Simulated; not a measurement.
# Point defect As vacancy in TaAs (I4_1md)

Computed with PBE, PAW (plane waves to 420 eV). Set-up: 72-site cell; 4×4×3 shifted k-points; start: the As site; no spin–orbit coupling; finite-size errors of tenths of an eV; the relaxation kept the symmetry of the starting site; flagged in the runs: a host that isn't quite at rest in this cell.

Neighbours after relaxation, in Å: of the emptied site: Ta 2.58, Ta 2.58, Ta 2.61, Ta 2.61, Ta 2.61, Ta 2.61.

Formation energies E_f are those of the neutral cell. Chemical conditions: As-rich (Δμ(As) = 0.00 eV; only phases computed here count, gases as isolated molecules at 0 K); Ta-rich (Δμ(As) = -1.09 eV; only phases computed here count, gases as isolated molecules at 0 K). Reference phases: As: rhombohedral As.

```csv
charge,moment (μB),largest move off a lattice site (Å),"E_f, As-rich (eV)","E_f, Ta-rich (eV)"
0,not spin-polarised,0.06,4.16,3.07
```

Flagged in the runs: a host that isn't quite at rest in this cell.

All states together cost very roughly 60 core-minutes.
